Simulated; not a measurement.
# Worked sum: formation energy of RbPH3 (cubic perovskite, Pm-3m) from the elements

We look at the formation energy of RbPH3 (cubic perovskite, Pm-3m) from the elements. Reaction: P (black phosphorus) + Rb (bcc) + 3/2 H2 (gas) → RbPH3 (cubic perovskite). The sign is products less reactants. The value is per atom of the solid.

RbPH3 (cubic perovskite, Pm-3m), 5 atoms in the cell; this is a structure built by hand that this text hasn't matched to a measured one. Conventional cell: a = 3.8445 Å, b = 3.8445 Å, c = 3.8445 Å, α = 90.00°, β = 90.00°, γ = 90.00°.

Setting: static, neutral cells (PAW) whose structures rest at the PBE+D3(BJ) level. The program runs with its default PAW set. Other levels take these structures. The lattices are those relaxed with PBE+D3(BJ), so at other levels the solids can be strained. A dispersion term (D3(BJ), or D4 for r2SCAN) was computed beside these levels and is taken off wherever the name lacks it.

Total energies of the cells in eV, at zero smearing width. They compare only within one column; the weights balance every element.

```
cell                      atoms  weight          PBE
------------------------  -----  ------  -----------
RbPH3 (cubic perovskite)      5      +4  -4069.71912
P (black phosphorus)          4      −1  -3022.56607
Rb (bcc)                      1      −4  -3267.34793
H2 (gas)                      2      −6    -31.74439
```

PBE: 4 × (-4069.71912) − (-3022.56607) − 4 × (-3267.34793) − 6 × (-31.74439) = 3.548 eV; dividing by 20 atoms gives 0.18 eV/atom.

What follows from the PBE value: A formula unit of RbPH3 has 5 atoms, so it forms with 0.1774 × 5 = 0.887 eV, or 85.6 kJ/mol at 96.485 kJ/mol per eV.
